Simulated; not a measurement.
Structures of equal composition on the (100) surface of rock-salt TaC: a layer of Ag, one atom over each C; a layer of Ag, one atom over each Ta. The slabs share one bottom face, and each structure is named by its start. These are constructed structures in small cells; real faces may alloy, dewet or reconstruct in larger ones, and not all known structures of the face are among them. Slabs of about 14 Å with all that they carry, Fermi-Dirac smearing of 0.1 eV. Bottom of the slabs: a bare face, its two planes held. Relaxed from the named starts with such symmetry as they have, on meshes of like density; energies extrapolated to zero smearing; no spin-orbit coupling, no U. Spin-polarised runs, if any, are marked in brackets, and their order is one that fits the cell; the others ran without spin.

Host crystal: rock-salt TaC, a metal or without a clear band gap (PBE).

Method: PBE (plane waves to 420 eV, PAW).

Problem. Put the candidates in order of energy per 1x1 cell, lowest first, for PBE.

Solution. a layer of Ag, one atom over each C (0.000 eV), a layer of Ag, one atom over each Ta (0.272 eV)
